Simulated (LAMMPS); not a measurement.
MD from the crystal across the composition of CeO2 (fluorite) with a share x of Ce sites Yb and one O vacancy for every two Yb, which balances the charge; each row has its own temperature. Vacancies lower the number of atoms in the cell, so the volume per atom can rise where the cell itself shrinks, as it does from x = 0.16 to 0.3. Enthalpies count from separated ions, not from the elements or neutral atoms.

Model: classical MD, Buckingham potential of Lewis and Catlow, J. Phys. C 18, 1149 (1985), first set, used with rigid ions (no shells), PPPM sums, short-range terms cut at 10 Å, modified for these runs by an r^-4 repulsive force inside the short-range force's maximum, run in LAMMPS.

```tsv
x	volume	state	enthalpy	self-diffusion coefficient of O (not corrected for cell size)	T (K)
0.08	14.076 ± 0.001 Å³/atom	superionic: O diffuses in a host lattice that stays in place	-33.4315 ± 0.0005 eV/atom	(1.00 ± 0.06) × 10^-6 cm²/s	1200
0.16	14.265 ± 0.003 Å³/atom	superionic: O diffuses in a host lattice that stays in place	-32.8881 ± 0.0008 eV/atom	(2.20 ± 0.04) × 10^-6 cm²/s	1500
0.3	14.365 ± 0.003 Å³/atom	superionic: O diffuses in a host lattice that stays in place	-32.027 ± 0.001 eV/atom	(1.60 ± 0.08) × 10^-6 cm²/s	1500
```

Caution: the potential ionic pair potential lewis1985a is fitted to static crystal properties with a polarisable anion, which is rigid here.

Caution: the random arrangement on this lattice is imposed, and need not be a phase that exists in equilibrium.

Caution: a run this short can hold a crystal over, or a liquid under, the potential's own melting point, which these runs don't give.

States go by the mean squared displacement: a species diffuses where it passes 1.5 Å², still rises and gives D over 1e-6 cm²/s (x = 0.08 at 1200 K lies on this bound within its error, so its label is a borderline call); a crystal has left its structure where atoms lie 0.35 Å off their sites on average or a cubic box changes its shape by 3 %, or the axial ratios of another lie 8 % off the starting cell's, which the potential's own relaxation can also do.

Errors of D are the spread over four groups of atoms in one short run; a floor of about 5 %, a picked value, is safer.

The ± values are statistical; the model's systematic error is not in them.
